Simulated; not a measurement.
Start from SiC in the zinc blende structure (space group F-43m, No. 216; a = 4.3798 Å). Axes: x, y, z lie along the cube axes.

Level of theory: PBE/PAW, without spin-orbit coupling.

Base values:

| Quantity | Value |
|---|---|
| Electron mass | 0.68 mₑ along k, 0.23 mₑ across (at X) |

It is then changed as follows: tensile biaxial strain of 1.50 % in the plane normal to [001], as in epitaxy on a mismatched substrate; the out-of-plane cell vector and the atoms relax.

Problem. Estimate the effect on the electron mass.

Solution. The electron mass changes from 0.68 mₑ along k, 0.23 mₑ across (at X) to 0.66 mₑ along k, 0.24 mₑ across (at X).

Problem. What does the calculation give for the out-of-plane strain after the change?

Solution. The out-of-plane strain amounts to -1.01 %.

The levels and masses belong to the bands next to the band gap. Effective masses come from finite differences of ±0.01 Å⁻¹. Along k means along the line from Γ to the band edge. Whether these cells are dynamically stable was not tested.
